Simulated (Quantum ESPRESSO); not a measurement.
# A self-consistent single point of TePdSe (P3m1, 3 atoms in the cell) with Quantum ESPRESSO

Method of the run: PBEsol, GBRV 1.5 ultrasoft (PBESOL) pseudopotentials (plane waves; Quantum ESPRESSO 7.5).

The input file:

```fortran
&CONTROL
    calculation = 'scf',
    prefix = 'TePdSe',
    outdir = './work',
    pseudo_dir = './',
    tprnfor = .true.,
    tstress = .true.,
/
&SYSTEM
    ibrav = 0,
    nat = 3,
    ntyp = 3,
    ecutwfc = 40,
    ecutrho = 320,
    occupations = 'smearing',
    smearing = 'gauss',
    degauss = 0.0073499,
/
&ELECTRONS
    conv_thr = 1.0d-9,
/
ATOMIC_SPECIES
Te   127.6000  te_pbesol_v1.uspp.F.UPF
Pd   106.4200  pd_pbesol_v1.4.uspp.F.UPF
Se    78.9710  se_pbesol_v1.uspp.F.UPF
ATOMIC_POSITIONS {crystal}
Te    0.000000000    0.000000000    0.730550000
Pd    0.333333333    0.666666667    0.008910000
Se    0.666666667    0.333333333    0.260540000
K_POINTS {automatic}
10 10 7  0 0 0
CELL_PARAMETERS {bohr}
   7.421786176     0.000000000     0.000000000
  -3.710893088     6.427455370     0.000000000
   0.000000000     0.000000000     9.503224811
```

The program printed (abridged):

```
     Message from routine setup:
     using ibrav=0 with symmetry is DISCOURAGED, use correct ibrav instead
     G-vector sticks info
     --------------------
     sticks:   dense  smooth     PW     G-vecs:    dense   smooth      PW
     Sum        1213     595    187                43819    15429    2511

     bravais-lattice index     =            0
     lattice parameter (alat)  =       7.4218  a.u.
     unit-cell volume          =     453.3342 (a.u.)^3
     number of atoms/cell      =            3
     number of atomic types    =            3
     number of electrons       =        28.00
     number of Kohn-Sham states=           18
     kinetic-energy cutoff     =      40.0000  Ry
     charge density cutoff     =     320.0000  Ry
     scf convergence threshold =      1.0E-09
     mixing beta               =       0.7000
     number of iterations used =            8  plain     mixing
     Exchange-correlation= SLA  PW   PSX  PSC
                           (   1   4  10   8   0   0   0)

     crystal axes: (cart. coord. in units of alat)
               a(1) = (   1.000000   0.000000   0.000000 )
               a(2) = (  -0.500000   0.866025   0.000000 )
               a(3) = (   0.000000   0.000000   1.280450 )

     reciprocal axes: (cart. coord. in units 2 pi/alat)
               b(1) = (  1.000000  0.577350 -0.000000 )
               b(2) = (  0.000000  1.154701  0.000000 )
               b(3) = (  0.000000 -0.000000  0.780976 )

     ./te_pbesol_v1.uspp.F.UPF
     Pseudo is Ultrasoft + core correction, Zval =  6.0
     Using radial grid of  891 points,  5 beta functions with:
     Q(r) pseudized with  6 coefficients,  rinner =    1.800   1.800   1.800
                                                       1.800   1.800

     ./pd_pbesol_v1.4.uspp.F.UPF
     Pseudo is Ultrasoft + core correction, Zval = 16.0
     Using radial grid of  887 points,  6 beta functions with:
     Q(r) pseudized with  8 coefficients,  rinner =    1.130   1.130   1.130
                                                       1.130   1.130

     ./se_pbesol_v1.uspp.F.UPF
     Pseudo is Ultrasoft + core correction, Zval =  6.0
     Using radial grid of  877 points,  6 beta functions with:
     Q(r) pseudized with  8 coefficients,  rinner =    1.300   1.300   1.300
                                                       1.300   1.300

     atomic species   valence    mass     pseudopotential
     Te                6.00   127.60000     Te( 1.00)
     Pd               16.00   106.42000     Pd( 1.00)
     Se                6.00    78.97100     Se( 1.00)

      6 Sym. Ops. (no inversion) found

   Cartesian axes

     site n.     atom                  positions (alat units)
         1        Te     tau(   1) = (   0.0000000   0.0000000   0.9354326  )
         2        Pd     tau(   2) = (  -0.0000000   0.5773503   0.0114088  )
         3        Se     tau(   3) = (   0.5000000   0.2886751   0.3336084  )

     number of k points=    80  Gaussian smearing, width (Ry)=  0.0073
                       cart. coord. in units 2pi/alat
        k(    1) = (   0.0000000   0.0000000   0.0000000), wk =   0.0028571
        k(    2) = (   0.0000000   0.0000000   0.1115679), wk =   0.0057143
        k(    3) = (   0.0000000   0.0000000   0.2231359), wk =   0.0057143
   [... 77 lines left out ...]

     Dense  grid:    43819 G-vectors     FFT dimensions: (  45,  45,  60)

     Smooth grid:    15429 G-vectors     FFT dimensions: (  30,  30,  40)

     Initial potential from superposition of free atoms

     starting charge      27.4997, renormalised to      28.0000

     negative rho (up, down):  7.525E-02 0.000E+00

     Self-consistent Calculation

     iteration #  1     ecut=    40.00 Ry     beta= 0.70
     Davidson diagonalization with overlap
     ethr =  1.00E-02,  avg # of iterations =  4.1

     negative rho (up, down):  7.356E-02 0.000E+00

     total energy              =    -266.11573218 Ry
     estimated scf accuracy    <       3.38437878 Ry

     iteration #  2     ecut=    40.00 Ry     beta= 0.70
     Davidson diagonalization with overlap
     ethr =  1.00E-02,  avg # of iterations =  2.0

     negative rho (up, down):  7.719E-02 0.000E+00

     total energy              =    -267.55679274 Ry
     estimated scf accuracy    <      10.28298860 Ry

     iteration #  3     ecut=    40.00 Ry     beta= 0.70
     Davidson diagonalization with overlap
     ethr =  1.00E-02,  avg # of iterations =  2.0

     negative rho (up, down):  7.754E-02 0.000E+00

     total energy              =    -268.38847975 Ry
     estimated scf accuracy    <       0.81782184 Ry

   [... 8 blocks of this kind left out ...]

     iteration # 12     ecut=    40.00 Ry     beta= 0.70
     Davidson diagonalization with overlap
     ethr =  2.26E-11,  avg # of iterations =  4.4

     negative rho (up, down):  7.782E-02 0.000E+00

     total energy              =    -268.44921931 Ry
     estimated scf accuracy    <          2.5E-09 Ry

     iteration # 13     ecut=    40.00 Ry     beta= 0.70
     Davidson diagonalization with overlap
     ethr =  8.75E-12,  avg # of iterations =  2.3

     negative rho (up, down):  7.782E-02 0.000E+00

     End of self-consistent calculation

          k = 0.0000 0.0000 0.0000 (  1945 PWs)   bands (ev):

   -41.0882 -41.0882 -41.0172  -4.4842  -1.3015   3.6814   4.6722   4.6722
     6.4790   6.4790   7.5908   9.4452   9.4452  10.7026  10.7026  11.2699
    13.0474  14.9605

          k = 0.0000 0.0000 0.1116 (  1939 PWs)   bands (ev):

   -41.0882 -41.0882 -41.0172  -4.3997  -1.5434   4.0116   4.6896   4.6896
     6.4714   6.4714   7.5909   9.2696   9.2696  10.7337  10.9374  10.9374
    13.3191  15.3466

   [... 78 blocks of this kind left out ...]

     the Fermi energy is     9.7438 ev

!    total energy              =    -268.44921931 Ry
     estimated scf accuracy    <          2.7E-11 Ry
     smearing contrib. (-TS)   =      -0.00062103 Ry
     internal energy E=F+TS    =    -268.44859829 Ry

     The total energy is F=E-TS. E is the sum of the following terms:
     one-electron contribution =    -116.31985666 Ry
     hartree contribution      =      73.50602638 Ry
     xc contribution           =     -74.86623342 Ry
     ewald contribution        =    -150.76853460 Ry

     convergence has been achieved in  13 iterations

     negative rho (up, down):  7.782E-02 0.000E+00

     Forces acting on atoms (cartesian axes, Ry/au):

     atom    1 type  1   force =     0.00000000   -0.00000000   -0.00654331
     atom    2 type  2   force =     0.00000000   -0.00000000    0.00999020
     atom    3 type  3   force =     0.00000000    0.00000000   -0.00344689

     Total force =     0.012430     Total SCF correction =     0.000004

     negative rho (up, down):  7.782E-02 0.000E+00
          total   stress  (Ry/bohr**3)                   (kbar)     P=      -22.85
  -0.00014263   0.00000000   0.00000000          -20.98        0.00        0.00
   0.00000000  -0.00014263   0.00000000            0.00      -20.98        0.00
   0.00000000   0.00000000  -0.00018076            0.00        0.00      -26.59

   JOB DONE.
```

The run converged in 13 iterations.

The starting cell comes from a database of computed structures (which also holds hypothetical and non-ambient phases and stackings), without a prior relaxation at this level. Spin polarisation is off.

Cost on one core of a shared machine: roughly 80 s.
